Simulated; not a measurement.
Take Hf (space group P6/mmm, No. 191; a = 4.920 Å, c = 3.062 Å; a cell from a computed database, its experimental status unchecked; relaxed with 0.1 eV smearing) as the base. Axes: x lies along a and z along c of the hexagonal cell.

Calculations: PBEsol (plane waves to 420 eV, PAW, no spin-orbit coupling).

For the base:

| Item | Result |
|---|---|
| Shortest interatomic distance | 284.1 pm |
| Pressure | 0.0 GPa |

Now apply this change: tensile biaxial strain of 1.72 % in the plane normal to [001], as in epitaxy on a mismatched substrate; the out-of-plane cell vector and the atoms relax.

Q: What does the calculation give for the out-of-plane strain after the change?

A: The out-of-plane strain comes out as -0.65 %.

Q: Predict the new shortest interatomic distance.

A: The shortest interatomic distance goes up by 4.9 pm to 289.0 pm.

Q: Estimate the effect on the pressure.

A: The pressure (mean of the normal stresses, compression positive) goes from zero to -2.9 GPa.

Stability against distortions was not tested. All final runs are without spin polarisation. This is not the structure that Hf has at room temperature and ambient pressure.

The program is an electronic-structure code.
